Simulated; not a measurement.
The slab is beta-cristobalite SiO2(111) with single silanols, 2x2 cell, lowest Si atoms H-capped and held; cell 10.3 x 10.3 Å at 60°; in-plane lattice constant set by hand; about 7 Å thick over the host's atoms, 24 atoms held. These are PBE-D3(BJ) (plane waves to 420 eV, PAW) values and carry that method's errors. Sampling: 1x1x1 k points. The slab states were run without spin polarisation. Results hold for this slab, coverage and mesh. Energies are static: no zero-point or thermal part. Each state was relaxed from one prepared geometry.

One GeCl4 a cell is brought to beta-cristobalite SiO2(111) with single silanols. Relaxed result near the molecule:

```
atom    x (Å)  y (Å)   z (Å)
------  -----  -----  ------
H(51)   7.159  3.522   9.609
H(55)   9.210  8.482   9.488
Ge(a0)  6.683  5.696  12.175
Cl(a1)  5.067  5.581  10.798
Cl(a2)  7.391  3.717  12.597
Cl(a3)  6.003  6.581  14.001
Cl(a4)  8.306  6.876  11.429
```

**Question.** What is the adsorption energy against the free GeCl4 and the slab before, and how much of it is dispersion?

**Answer.** -0.31 eV (negative: bound); the D3 term gives -0.32 eV of it. Its closest contacts to the rest of the cell: Cl(a4)...H(55) 2.68 Å, Cl(a2)...H(51) 3.00 Å, Cl(a1)...H(51) 3.17 Å.

The cristobalite slab is an idealised model of a hydroxylated silica surface, not a relaxed bulk phase.
